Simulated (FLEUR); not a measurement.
The end of a FLEUR log for Cu (Fm-3m, 1 atom in the cell) (DFT, PBE, all-electron FLAPW (FLEUR), scalar-relativistic valence):

```
 Iteration:     1   Distance:      34.51417538 me/bohr^3
 Iteration:     2   Distance:      27.23293278 me/bohr^3
 Iteration:     3   Distance:      12.21089614 me/bohr^3
 Iteration:     4   Distance:      26.76798948 me/bohr^3
 Iteration:     5   Distance:      11.85120827 me/bohr^3
   [... 3 lines left out ...]
 Iteration:     9   Distance:      12.05276071 me/bohr^3
 Iteration:    10   Distance:      13.63002389 me/bohr^3
 Iteration:    11   Distance:      13.64687032 me/bohr^3
 Iteration:    12   Distance:      14.40193077 me/bohr^3
 Instability in determination of fermi-level,
 doubled temperature broading to continue
   [... lines left out ...]
 Instability in determination of fermi-level,
 doubled temperature broading to continue
 Instability in determination of fermi-level,
 doubled temperature broading to continue
 Instability in determination of fermi-level,
 doubled temperature broading to continue
 Instability in determination of fermi-level,
 doubled temperature broading to continue
 Instability in determination of fermi-level,
 doubled temperature broading to continue
 Instability in determination of fermi-level,
 doubled temperature broading to continue
 Instability in determination of fermi-level,
 doubled temperature broading to continue
**************FLEUR-Error*****************
Error message: Determination of fermi-level did not converge
Error occurred in subroutine: ef_newton
Hint: change temp. broad., set gauss = T, or use finer k mesh
Error from PE:0/1
 Last known location:
```

Main settings of its input:

* **Kmax**: 3.6 1/bohr
* **GmaxXC**: 14.4 1/bohr
* **xcFunctional**: pbe
* **jspins**: 1
* **l_soc**: F
* **mode**: hist
* **fermiSmearingEnergy**: 0.00499791 Htr
* **mesh (inpgen div1-3)**: 2 2 2
* **inpgen gamma flag**: true
* **Gmax**: 14.4 1/bohr
* **numbands**: 0
* **maxIterBroyd**: 15

Task: What can be behind this stop?

Result: The likely cause is the k-mesh: 2 × 2 × 2 is very coarse for a metal such as Cu, so small shifts of the bands change the occupations strongly. The density was still swinging when the search for the Fermi level failed, even after repeated doubling of the broadening. The first thing to try is a finer k-mesh, which the log's hint also names, then a different smearing or gentler mixing. Allowing more iterations alone wouldn't help, since the run stopped on an error and not at its iteration limit.

The starting cell comes from a database of computed structures (which also holds hypothetical and non-ambient phases and stackings), without a prior relaxation at this level. Its lattice was rescaled by a random factor within 2.5 % of one. Values depend on the basis (sphere radii, cutoffs, local orbitals), which need not be converged.
